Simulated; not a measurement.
Step 3 of the relaxation of H interstitial in BN (P6_3mc), charge +1: positions (Å) and forces (eV/Å). Computed with PBE, PAW (plane waves to 420 eV). 2×2×2 Γ-centred k-points, no spin polarisation. The relaxation began from host sites, with small random moves. Other starts of this defect can end lower.

```
129
Lattice="10.2183 0.0000 0.0000 -5.1092 8.8493 0.0000 0.0000 0.0000 8.4490" Properties=species:S:1:pos:R:3:forces:R:3 pbc="T T T"
B      0.0075     1.5130     2.0769    0.1702    0.0738    0.0572
B      1.2886     0.7511     4.2706    0.1226   -0.2728   -0.2516
N      0.0073     1.4739     0.5317   -0.0756    0.0378   -0.3021
N      1.2592     0.7239     2.6435    0.0599    0.1950    0.1903
B      0.0003     1.4763     6.3592    0.0377    0.1052   -0.2377
B      1.2923     0.7335     8.4410   -0.1658    0.1393    0.2062
N      0.0032     1.4779     4.7690   -0.1851   -0.0117   -0.0235
N      1.2787     0.7398     6.8702    0.0817   -0.1346    0.0627
B     -1.2730     3.6926     2.1062   -0.1212    0.0307    0.0580
B      0.0022     2.9539     4.2289    0.0542   -0.0018    0.0268
N     -1.2754     3.6861     0.5294    0.0291   -0.0133    0.0080
N      0.0021     2.9480     2.6399   -0.1019    0.1113    0.0012
B     -1.2768     3.6841     6.3374    0.0338    0.0148    0.0539
B      0.0008     2.9544     8.4458    0.0659    0.0313   -0.0598
N     -1.2751     3.6830     4.7550   -0.0031    0.0443   -0.0482
N      0.0035     2.9467     6.8655   -0.0510    0.1081    0.1636
B     -2.5473     5.8947     2.1075   -0.1151   -0.0189    0.0435
B     -1.2745     5.1599     4.2278   -0.0123    0.0401   -0.0940
N     -2.5515     5.8959     0.5324    0.0209    0.0487   -0.1255
N     -1.2772     5.1624     2.6412    0.0946   -0.0577    0.0278
B     -2.5510     5.8972     6.3371   -0.0188   -0.0162    0.0045
B     -1.2745     5.1626     8.4454    0.0044   -0.0469    0.0377
N     -2.5527     5.9000     4.7530    0.0391   -0.0108    0.0063
N     -1.2751     5.1582     6.8654   -0.0214    0.0329   -0.0073
B     -3.8029     8.1056     2.0756    0.1530   -0.2597    0.0890
B     -2.5504     7.3738     4.2225    0.0734   -0.0639    0.0734
N     -3.8281     8.1087     0.5209    0.1218    0.0710    0.0775
N     -2.5562     7.3714     2.6359    0.0469    0.0713    0.0548
B     -3.8286     8.1101     6.3518    0.0791   -0.1025   -0.0037
B     -2.5448     7.3701     8.4450   -0.0110   -0.0937   -0.0081
N     -3.8264     8.1062     4.7654   -0.1100    0.1475    0.0499
N     -2.5496     7.3710     6.8684   -0.0412    0.0517   -0.0149
B      2.5876     1.4956     2.1065   -0.3101   -0.2007    0.0998
B      3.8401     0.7323     4.2322   -0.0810    0.0732   -0.1227
N      2.5618     1.4772     0.5362   -0.0513   -0.1170   -0.0658
N      3.8283     0.7361     2.6442    0.1369   -0.0193   -0.0058
B      2.5589     1.4740     6.3408    0.0697    0.0729    0.0766
B      3.8372     0.7351     8.4496    0.0708   -0.0105   -0.0212
N      2.5622     1.4700     4.7572   -0.0975    0.1852    0.0839
N      3.8335     0.7366     6.8699   -0.0164   -0.0463   -0.0148
B      1.2716     3.6926     2.1051    0.2698   -0.0337    0.0935
B      2.5597     2.9532     4.2282   -0.0624   -0.0599   -0.0192
N      1.2781     3.6866     0.5306   -0.0230   -0.0111   -0.0678
N      2.5521     2.9501     2.6446    0.0801   -0.0596   -0.0822
B      1.2826     3.6871     6.3386   -0.0617   -0.0170   -0.0333
B      2.5566     2.9493     8.4485    0.0042    0.1139    0.0076
N      1.2813     3.6840     4.7528   -0.0323    0.0613    0.0306
N      2.5550     2.9478     6.8692    0.0850   -0.0158   -0.0313
B      0.0014     5.9007     2.1088   -0.0156   -0.0328    0.0191
B      1.2779     5.1621     4.2230    0.0194   -0.0727    0.0204
N      0.0010     5.8981     0.5290    0.0205    0.0175   -0.0166
N      1.2790     5.1601     2.6394   -0.0712    0.0783    0.0295
B      0.0012     5.8971     6.3358    0.0346   -0.0318   -0.0005
B      1.2780     5.1618     8.4480   -0.0224   -0.0180   -0.0378
N      0.0017     5.8945     4.7520   -0.0099    0.0950    0.0290
N      1.2789     5.1600     6.8658    0.0144    0.0135    0.0107
B     -1.2733     8.1074     2.1100   -0.0248    0.0656   -0.0428
B      0.0007     7.3704     4.2243    0.0246    0.0104    0.0121
N     -1.2745     8.1092     0.5294   -0.0243    0.0477    0.0182
N      0.0009     7.3763     2.6419    0.0191   -0.0319   -0.0080
B     -1.2747     8.1085     6.3380    0.0577    0.0494   -0.0037
B     -0.0002     7.3712     8.4468    0.0202   -0.0247   -0.0317
N     -1.2729     8.1153     4.7521   -0.0770   -0.2261    0.0506
N      0.0030     7.3707     6.8650   -0.0314    0.0671   -0.0219
B      5.1035     1.4712     2.1118    0.1744    0.1466   -0.0130
B      6.3878     0.7351     4.2231   -0.1553   -0.0109    0.1926
N      5.1150     1.4740     0.5314   -0.1139   -0.0823    0.0333
N      6.3942     0.7386     2.6442   -0.0774   -0.0255   -0.0233
B      5.1095     1.4745     6.3413    0.0445   -0.0142   -0.0388
B      6.3878     0.7318     8.4520   -0.0816    0.0310   -0.0684
N      5.1083     1.4738     4.7555    0.1416   -0.0616    0.0091
N      6.3899     0.7357     6.8694   -0.0643   -0.0248    0.0170
B      3.8344     3.6777     2.1067   -0.0088    0.1826    0.1479
B      5.1070     2.9470     4.2277    0.1157    0.0480   -0.0133
N      3.8347     3.6882     0.5337   -0.0312   -0.1369   -0.1126
N      5.1109     2.9479     2.6431   -0.1152   -0.1488   -0.0327
B      3.8351     3.6846     6.3391   -0.0398   -0.0083    0.0272
B      5.1117     2.9465     8.4480   -0.0039    0.0610    0.0223
N      3.8330     3.6845     4.7556    0.0304    0.0937    0.0046
N      5.1117     2.9473     6.8683   -0.0172    0.0346    0.0185
B      2.5501     5.8963     2.1085    0.0808   -0.1678   -0.0289
B      3.8353     5.1608     4.2223   -0.1523   -0.1400    0.1520
N      2.5568     5.8972     0.5289   -0.0655    0.0393    0.0273
N      3.8343     5.1575     2.6447    0.0199    0.1157   -0.0732
B      2.5556     5.8961     6.3381    0.0178    0.0051   -0.0005
B      3.8294     5.1575     8.4507    0.0710    0.0727   -0.0188
N      2.5568     5.8999     4.7533    0.0415   -0.0764   -0.0331
N      3.8326     5.1589     6.8710    0.0267   -0.0039   -0.0790
B      1.2724     8.1120     2.1083    0.0323   -0.0503   -0.0295
B      2.5487     7.3661     4.2297    0.1581    0.1082   -0.0319
N      1.2752     8.1093     0.5280    0.0794    0.0162    0.0656
N      2.5559     7.3720     2.6354   -0.1612   -0.0642    0.1159
B      1.2783     8.1106     6.3344    0.0200   -0.0421    0.0906
B      2.5473     7.3692     8.4434   -0.0158   -0.0615   -0.0671
N      1.2826     8.1072     4.7525   -0.0932    0.1065   -0.0405
N      2.5576     7.3721     6.8655   -0.0557    0.0450    0.1026
B      7.6348     1.4993     2.1080   -0.1522   -0.1012   -0.0870
B      8.9203     0.7475     4.2685    0.1500    0.0373    0.3199
N      7.6654     1.4733     0.5420    0.1229   -0.0425   -0.0829
N      8.9621     0.7230     2.6402    0.6987   -0.3878    0.5981
B      7.6588     1.4748     6.3463   -0.0069    0.0863    0.0563
B      8.9433     0.7356     8.4477   -0.0550    0.1298    0.0975
N      7.6583     1.4768     4.7647    0.0954   -0.0303   -0.2432
N      8.9399     0.7420     6.8707    0.0572   -0.1385    0.2475
B      6.3794     3.6779     2.1059    0.0845    0.2223    0.1534
B      7.6672     2.9532     4.2269   -0.1390    0.0497    0.0968
N      6.3872     3.6857     0.5344    0.0321   -0.0457   -0.1210
N      7.6647     2.9512     2.6435    0.1188   -0.1577    0.0041
B      6.3879     3.6869     6.3428    0.0188   -0.0527   -0.0842
B      7.6678     2.9484     8.4538   -0.0557    0.1158   -0.1022
N      6.3888     3.6862     4.7553    0.0063   -0.0174    0.0332
N      7.6660     2.9466     6.8706   -0.0376    0.0204    0.0413
B      5.1137     5.8627     2.1153   -0.0938    0.0661   -0.2489
B      6.3942     5.1578     4.2263   -0.0272   -0.0241    0.0619
N      5.1126     5.9020     0.5345   -0.0332   -0.2318    0.1712
N      6.3872     5.1613     2.6459    0.0144   -0.0402   -0.0722
B      5.1095     5.8902     6.3430    0.0236    0.0771    0.1604
B      6.3927     5.1592     8.4503   -0.0239    0.0303   -0.0080
N      5.1116     5.8928     4.7600   -0.0151    0.0952   -0.0585
N      6.3890     5.1610     6.8689   -0.0119   -0.0247    0.0240
B      3.7985     8.0729     2.0666   -0.2225    0.1419    0.0350
B      5.1104     7.3581     4.2777    0.0516   -0.0326   -0.2130
N      3.8291     8.1090     0.5242   -0.0298   -0.0765   -0.0886
N      5.1015     7.3938     2.6259    0.2725    0.2404    0.7624
B      3.8361     8.1142     6.3623   -0.1074   -0.1369   -0.2374
B      5.1114     7.3646     8.4573    0.0381    0.0879   -0.2763
N      3.8349     8.1135     4.7680   -0.1491   -0.0866    0.0567
N      5.1120     7.3726     6.8780   -0.0177   -0.0378   -0.0739
H     -0.0957    -0.0010     3.1089   -0.5781    0.1051   -1.3142
```

The cell's energy here lies 0.92 eV above the relaxed end, reached after 14 steps.
